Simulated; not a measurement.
The reference is BAsO$_{4}$ (space group I-4, No. 82; a = 4.511 Å, c = 6.799 Å). Axes: x, y, z lie along a, b, c of the conventional cell.

Structures relaxed with Kohn–Sham DFT with the PBEsol functional, run with PAW and 420 eV plane waves, no spin-orbit coupling.

Base:

Simulated powder pattern, Co Kα, λ = 1.79026 Å (kinematic, ideal powder, no thermal factors, no anomalous dispersion; the 10 strongest lines at most, above 2 %, up to 2θ = 90°):

```
2θ (°)  I/Imax (%)    hkl
------  ----------  -----
27.55          100  (101)
30.53          8.7  (002)
32.60           15  (110)
45.27           32  (112)
52.47          9.7  (103)
55.14           20  (121)
56.89          9.4  (202)
72.89           14  (213)
82.52          8.0  (204)
85.77          7.7  (312)
```

After one change:

Simulated powder pattern, Co Kα, λ = 1.79026 Å (kinematic, ideal powder, no thermal factors, no anomalous dispersion; the 10 strongest lines at most, above 2 %, up to 2θ = 90°):

```json
[
 {"2θ (°)": "27.10", "I/Imax (%)": "100"},
 {"2θ (°)": "27.30", "I/Imax (%)": "97"},
 {"2θ (°)": "27.66", "I/Imax (%)": "92"},
 {"2θ (°)": "27.73", "I/Imax (%)": "93"},
 {"2θ (°)": "30.76", "I/Imax (%)": "32"},
 {"2θ (°)": "32.07", "I/Imax (%)": "29"},
 {"2θ (°)": "44.39", "I/Imax (%)": "30"},
 {"2θ (°)": "45.30", "I/Imax (%)": "31"},
 {"2θ (°)": "45.46", "I/Imax (%)": "30"},
 {"2θ (°)": "45.67", "I/Imax (%)": "29"}
]
```

Q: Which of these changes matches the shifts?
A. uniaxial strain ε_xx = +0.13 %
B. tensor shear ε_xz = +0.73 %
C. uniaxial stress, 1 GPa compression along x
D. strain tensor (xx, yy, zz, yz, xz, xy) = (+1.27, +0.55, −0.69, −0.84, +1.09, −0.71) %

A: D, strain tensor (xx, yy, zz, yz, xz, xy) = (+1.27, +0.55, −0.69, −0.84, +1.09, −0.71) %. Its volume per atom is 11.65 Å³ against 11.53 Å³, and its space group is P1 (No. 1).

Stability under load was not tested beyond the relaxation.
